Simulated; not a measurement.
A periodic model of amorphous Si32La4O82 on silicon (001): the first 64 atoms (Si64) started as the crystal, and the film has two interfaces. The film was packed at random, melted and quenched on the CHGNet potential while the crystal's atoms were held, annealed with the faces free, and all was then relaxed with DFT. O atoms were pushed apart under 1.9 Å during the dynamics, to hinder bonds among them. The hot cell started wider than the set density and was brought back towards it in steps. It is the lowest in DFT energy of 8 quenches. It is a model cell: composition and starting density were chosen by hand. No dispersion term was used. The lateral cell is the crystal's; c was relaxed. The relaxation (PBE, scalar-relativistic without spin-orbit coupling (plane waves to 420 eV, PAW)) ran on the zone centre alone; on a 2×2×1 Γ-centred mesh force components of up to 0.08 eV/Å and stress components of up to 1.2 GPa stay. A PBE run seeded with moments lost them. It is one small, fast-quenched sample.

```
La2O41Si48
1.0
   10.94000     0.00000     0.00000
    0.00000    10.94000     0.00000
    0.00000     0.00000    25.58600
Si La O
96 4 82
Cartesian
  1.82199   1.72334  25.32546
  3.69502   3.48286   0.15993
  0.98701   6.67761   0.01083
  4.03591  10.25835  25.50379
  6.64988   1.08025   0.33569
  9.63446   4.42236  25.44034
  7.35549   7.12833  25.55210
  9.43479   9.45339   0.40808
  0.22239   2.24032   1.42354
  2.20400   0.44823   2.15082
 10.93990   8.10871   1.62311
  2.56496   5.23613   1.36735
  5.41797   2.64305   1.58784
  8.08700  10.77354   1.71717
  5.53216   7.92773   1.43053
  8.26363   5.48362   1.46038
  1.37781   3.81157   2.83871
  4.21371   1.22149   3.06156
  1.40319   9.37250   3.02038
  4.12541   6.49888   2.73619
  6.88121   4.04008   2.80893
  9.63612   1.13555   2.88731
  6.81152   9.25253   2.97636
  9.61925   6.69255   2.96725
 10.90593  10.73157   4.33821
  2.74828   2.58294   4.33529
  0.06218   5.26371   4.22959
  2.86497   7.94826   4.20387
  5.49028  10.66048   4.32576
  8.23056   2.57095   4.13337
  5.50826   5.30920   4.25612
  8.20114   7.94568   4.38117
  1.32099   1.20780   5.67192
  4.15551   3.94547   5.63089
  1.47625   6.63987   5.60849
  4.07806   9.36498   5.68979
  6.90061   1.13788   5.55589
  9.53010   3.94615   5.51652
  6.79016   6.63500   5.77426
  9.57245   9.35166   5.67603
 10.89779   2.69992   6.93583
  2.63885  10.71520   7.03527
  0.08503   8.04174   6.97502
  2.83277   5.29267   7.02839
  5.45144   2.44838   6.89109
  8.24535  10.74698   6.99471
  5.43876   8.09231   7.14381
  8.19565   5.14487   7.02774
  1.35038   4.02282   8.34010
  3.86998   1.32810   8.29067
  1.31903   9.38839   8.56209
  3.98165   6.76083   8.48764
  6.86263   3.59831   8.34478
  9.62432   1.23264   8.24456
  6.94819   9.41124   8.45921
  9.71548   6.54369   8.19553
  0.19902   0.24522   9.69302
  2.50643   2.57209   9.76664
  0.39402   5.71503   9.67951
  2.31550   7.65881   9.87139
  5.92253  10.70451  10.14063
  8.03178   2.09150   9.72763
  5.56705   5.84056   9.94928
  8.19746   7.71308   9.45763
 10.10293   6.45956  14.73585
 10.86597   0.07001  23.53842
  8.84777   0.75245  21.24802
  7.91519   5.31022  23.02535
  2.77511   3.03800  21.08565
  4.09020   9.08204  12.25393
  4.42625  10.19621  22.35330
  1.15462   4.66930  15.76794
  4.34306   9.74248  17.71354
  3.25155   7.85576  23.83944
  9.31323   4.24338  11.72582
  0.63964   8.09307  22.79312
  7.18999   9.67033  16.46138
  4.48193   2.75492  18.91799
  0.31896   8.70281  16.30159
  7.97765   1.08999  14.52910
  4.01637   3.98590  16.25084
  5.36410   3.45562  23.05513
  0.83557   6.27592  18.44172
  9.61567   3.64946  14.77086
  5.43991   2.58959  13.88690
  6.32061   7.80928  13.98377
 10.06239  10.74431  12.57258
  6.59190   1.50629  23.00586
  1.82958  10.35317  14.12165
  8.94070   8.02343  12.45928
  6.51108   5.21282  12.65047
  3.67075   5.77782  19.63070
  3.22088   0.58269  19.95417
  5.07038   7.17353  21.91027
  9.71307   6.62847  20.66609
  5.21910   6.50965  17.96438
  6.82300   8.71012  19.77073
 10.12314   9.86300  19.25410
  1.98772   2.26353  12.74114
  1.64174   1.02435  17.10277
 10.91780  10.14074  16.97126
  0.21961   7.43314  24.19603
 10.10483  10.85892  10.96622
  3.99405   6.18912  21.18909
  3.03359  10.04777  13.07102
  6.76503   8.43810  15.41729
  1.75236   0.28453  19.31647
  3.08728  10.29677  16.90253
  7.35301   6.49566  24.02151
  2.62899   0.12086   0.28981
  3.54335   2.87224  17.41709
  9.98123   2.90315   0.36145
  2.62736   4.12944  15.32161
  9.19496   5.16728  15.25345
  4.35783  10.46783  19.23867
  6.43789   1.30718  14.06816
 10.87358   7.46187  21.48403
  4.43042   5.44618  16.78462
  7.99568  10.81631  15.58950
  5.13994   3.25363  15.35596
 10.54375   5.85234  19.43500
  8.01438   5.21057  11.96747
  4.74716   8.81594  21.56894
  2.11428   0.84479  14.83842
  0.16549   3.35061  15.47866
  6.95290   6.69175   9.80185
  8.58119   2.48652  15.20164
  6.53547   7.04343  21.34221
  1.17329   1.09863  23.91929
  8.09306   9.31414  17.75526
  6.31725   3.67154  13.05705
  7.03388   0.96260  10.48794
  4.84025   8.24676  13.45065
 10.58558   4.99131  11.02712
  0.10791   5.24757  25.32556
  1.01356   5.06639  17.32798
  9.81802   0.82620  22.58584
  9.71248   1.05108  19.90892
  4.65120   7.11152  23.51387
  4.33597   9.00963   0.85090
  3.31463   0.12031  21.57586
  9.67925   6.77092  13.21077
  4.43723   8.11752  17.93997
  0.65360   0.08070  13.09176
  0.72947   7.72818  17.61801
  4.60663   0.40086   9.45447
  8.35529   8.41905  25.28016
  8.98133   0.80018  13.26316
  1.32326   9.06145  15.00555
  5.76328  10.25183  17.03840
  8.85377   4.34456  23.98094
  3.14566   8.16326  11.26674
  6.53592   4.51255  22.58213
  5.75062   0.08714  22.68822
  5.80579   4.31955   9.41562
  6.40992   6.16517  13.98559
  4.59900   3.97658  24.41334
  5.25985   9.92804  11.46111
  2.53814   7.44528  25.18870
  8.27783  10.18459  20.90325
  0.46224   9.71580  22.68396
  8.87816   5.69112  21.72417
  5.36779   5.71943  11.59001
  7.58790   1.70684  21.72224
  7.38131   1.35651  24.45181
  1.31121   1.33622  10.37200
 10.21059  10.43498  24.91283
  7.38684   8.25950  12.83235
  8.91203   7.76589  19.85930
  5.27544   0.28332  25.34749
  4.15781   3.23275  21.97526
  3.41925   4.04645  19.72006
  9.78316   9.25418  13.07486
  2.26218   7.86885  22.56978
  2.15546   6.36350  19.35847
  4.08236   2.23120  13.11085
  3.76964   9.60369  23.90133
  8.84914   2.92214  10.91150
  0.71972   5.88670  14.77210
  9.95003   3.66536  13.15864
  9.06145   8.00283  10.85396
 10.02820   7.79725  15.65434
```

Cut-offs for bonds: Si-Si 2.60 Å, Si-La 3.20 Å, Si-O 2.04 Å, La-La 3.96 Å, La-O 3.00 Å, O-O 1.58 Å. Two cations that share two anions don't count as bonded, nor two that share one unless they lie closer than Si-Si 2.38 Å, Si-La 3.11 Å, La-La 3.85 Å. Bonds from atoms of the crystal to atoms of the film: 39 Si-O, 1 Si-La.

At PBE the highest filled and lowest empty level of the cell lie 0.89 eV apart on a 2×2×1 Γ-centred mesh and 0.93 eV at the zone centre alone. Single points at the zone centre follow on the same geometry (r2SCAN at 500 eV). Shares are charges in the atoms' smoothed Voronoi cells, summed over 1 Å slices within the crystal's planes.

### Question
What gap do r2SCAN give at the zone centre, and where do the two edge levels lie?

### Answer

```csv
functional,gap at the zone centre (eV),share of the highest filled level in the crystal's slices,share of the lowest empty level there
PBE,0.93,0.97,0.98
r2SCAN,1.13,0.97,0.98
```
At r2SCAN the highest filled level lies in the crystal and the lowest empty one in the crystal. With both there, this is a gap of the thin crystal layer with its faces, not of the bulk crystal.
